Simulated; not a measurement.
Start from Ba2ZnN2 (space group I4/mmm, No. 139; a = 4.1243 Å, c = 12.7942 Å). Axes: x, y, z lie along a, b, c of the conventional cell.

The change: compressive biaxial strain of 0.78 % in the plane normal to [001], as in epitaxy on a mismatched substrate; the out-of-plane cell vector and the atoms relax.

Levels (PAW): PBEsol (420 eV, no SOC); PBEsol+SOC (420 eV, with spin-orbit coupling).

The geometry is relaxed with PBEsol.

| Property | Value |
|---|---|
| PBEsol lowest conduction level above the VBM at special points | X 0.41 eV; G 0.43 eV; R 0.43 eV; Γ 0.89 eV |

### Question
How does going to PBEsol+SOC change the valence-band top at Γ, hole mass and lowest conduction level above the VBM at special points?

### Answer
The valence-band top at Γ (three highest Kramers pairs, from the VBM) is 0.00, -0.14, -1.06 eV; the hole mass is 2.1 mₑ out of plane, 0.45 mₑ in plane (at Γ); the lowest conduction level above the VBM at special points changes from X 0.41 eV; G 0.43 eV; R 0.43 eV; Γ 0.89 eV to X 0.37 eV; G 0.39 eV; R 0.39 eV; Γ 0.85 eV.

Single points use the geometry relaxed with PBEsol. Differences between runs with and without spin-orbit coupling are approximate. The levels and masses belong to the bands next to the band gap. Effective masses come from finite differences of ±0.01 Å⁻¹. Whether these cells are dynamically stable was not tested.
